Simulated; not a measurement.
**Bare Mo wire along [100], 9 atoms a period**

Method: PBE (plane waves to 420 eV, PAW). Mesh 1×1×20. No spin polarisation, so a magnetic state wasn't tested. It repeats along c; a and b span vacuum. An idealised model, cut from the bulk lattice. Symmetry and one short period hold its shape; lower forms weren't sought. Values not marked SOC lack spin–orbit coupling. Buckling under compression is shut out by symmetry and the short period.

```
Property                                                       Result
-----------------------------------------------  --------------------
period along the axis (9 atoms)                               3.062 Å
largest distance between nuclei across the axis                5.77 Å
energy over the bulk Mo                                +1518 meV/atom
PBE gap                                          none (under 0.01 eV)
work function (PBE)                                           4.02 eV
axial stiffness dF/dε                                          174 nN
```

```xyz
9
Lattice="17.5000 0.0000 0.0000 0.0000 17.5000 0.0000 0.0000 0.0000 3.0617" Properties=species:S:1:pos:R:3 pbc="T T T"
Mo     5.8654     8.7500     0.0000
Mo     7.1527     7.1527     1.5309
Mo     7.1527    10.3473     1.5309
Mo     8.7500     5.8654     0.0000
Mo     8.7500     8.7500     0.0000
Mo     8.7500    11.6346     0.0000
Mo    10.3473     7.1527     1.5309
Mo    10.3473    10.3473     1.5309
Mo    11.6346     8.7500     0.0000
```
